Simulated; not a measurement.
**Response to strain in Nb**

Base system: Nb in the bcc (W type) structure (space group Im-3m, No. 229; a = 3.3115 Å; relaxed with 0.1 eV smearing). Axes: x, y, z lie along the cube axes.

Strains are applied to the cell and any free atomic positions relax; under biaxial strain the out-of-plane vector relaxes too.

Level of theory: PBE, without spin-orbit coupling.

Notes on the quantities. pressure: mean of the normal stresses, compression positive.

```csv
change,pressure,ratio −ε⊥/ε∥
base,0.0 GPa,–
"biaxial strain −3.00 %, plane normal [001], relaxed out of plane",5.4 GPa,1.09
"biaxial strain −2.00 %, plane normal [001], relaxed out of plane",3.4 GPa,1.08
"biaxial strain −1.00 %, plane normal [001], relaxed out of plane",1.6 GPa,1.08
"biaxial strain −0.50 %, plane normal [001], relaxed out of plane",0.8 GPa,–
"biaxial strain +0.50 %, plane normal [001], relaxed out of plane",[?],–
"biaxial strain +1.00 %, plane normal [001], relaxed out of plane",-1.4 GPa,1.10
"biaxial strain +2.00 %, plane normal [001], relaxed out of plane",[?],1.13
"biaxial strain +2.50 %, plane normal [001], relaxed out of plane",-3.2 GPa,1.13
"biaxial strain +3.00 %, plane normal [001], relaxed out of plane",[?],1.13
```

### Question
Fill in the withheld entries from the trend.

### Answer

- biaxial strain +0.50 %, plane normal [001], relaxed out of plane, pressure: -0.8 GPa
- biaxial strain +2.00 %, plane normal [001], relaxed out of plane, pressure: -2.7 GPa
- biaxial strain +3.00 %, plane normal [001], relaxed out of plane, pressure: -3.8 GPa

No phonon test of stability was made. The final runs are not spin-polarised.
